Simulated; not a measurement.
Migration of Pd vacancy, charge 0, in different hosts. Calculation: PBE, PAW (plane waves to 420 eV).

Each figure is the lowest single hop between equivalent sites among the routes that converged and passed our checks, counted from the lowest site run. It need not be the barrier to long-range diffusion, and untried routes may lie lower. Climbing-image NEB, static nuclei, fixed cells, no finite-size correction; on the finer meshes named, energies are single points at the band's geometries. Saddle orders were checked for a part of the study's bands only and are not shown. Vacancies start on their lattice site; split forms were not set up.

```csv
Host,Route,Hop (Å),Neighbours at the saddle,Barrier (eV),Cell
YPd3 (Pm-3m),a nearby Pd jumps into the vacancy,2.94,"2 Pd at 2.64, 2 Pd at 2.78; 2 Y at 2.88 Å",0.80,"32 sites, 4×4×4 shifted"
InPd (Pm-3m),a nearby Pd jumps into the vacancy,3.35,4 In at 2.59 Å,1.54,"36 sites, 3×3×4 shifted"
fcc Pd,a nearby Pd jumps into the vacancy,2.69,"4 Pd at 2.56, 4 Pd at 3.04 Å",___,"32 sites, 4×4×4 shifted"
```

Complete the blanks.


- fcc Pd, Barrier (eV): 0.99
